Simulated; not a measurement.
# PbTiO3: alloy series

The parent structure is PbTiO$_{3}$ (space group P4mm, No. 99; a = 3.860 Å, c = 4.260 Å).

The other end (x = 1) is TiTlO₃ (space group P4mm, No. 99; a hypothetical phase, not in the database extracts checked): 12.22 Å³/atom, gap zero; this end may not be an ambient phase.

Tl replaces a fraction x of Pb; each row is one arrangement (x, atoms in the cell, starting space group or random), fully relaxed.

Method: PBEsol, no spin-orbit coupling.

Notes on the quantities. mixing energy: to 0.01 eV only: unlike meshes or grids; against an end that may be hypothetical; deviation of the volume from the linear: Vegard-type) interpolation.

```json
[
 {"case": "base", "mixing energy": "–", "deviation of the volume from the linear": "–", "shortest interatomic distance": "3.329 bohr"},
 {"case": "x(Tl) = 0.5, 10 atoms, Amm2", "mixing energy": "+0.01 eV/atom", "deviation of the volume from the linear": "-0.2 %", "shortest interatomic distance": "3.375 bohr"},
 {"case": "x(Tl) = 0.5, 10 atoms, P4mm (arrangement A)", "mixing energy": "0.00 eV/atom", "deviation of the volume from the linear": "+3.6 %", "shortest interatomic distance": "3.337 bohr"},
 {"case": "x(Tl) = 0.5, 10 atoms, P4mm (arrangement B)", "mixing energy": "+0.01 eV/atom", "deviation of the volume from the linear": "+3.3 %", "shortest interatomic distance": "3.325 bohr"}
]
```

Each cell is one ordered arrangement of few atoms, which overstates ordering effects compared with a random alloy. With Pb present, leaving out spin-orbit coupling can change the band edges. Stability against distortions was not tested. No Hubbard U is applied, and correlation can decide whether such a compound is a metal. All final runs are without spin polarisation. An odd electron count without spin: Ti2TlPbO6 and TiTlO3.
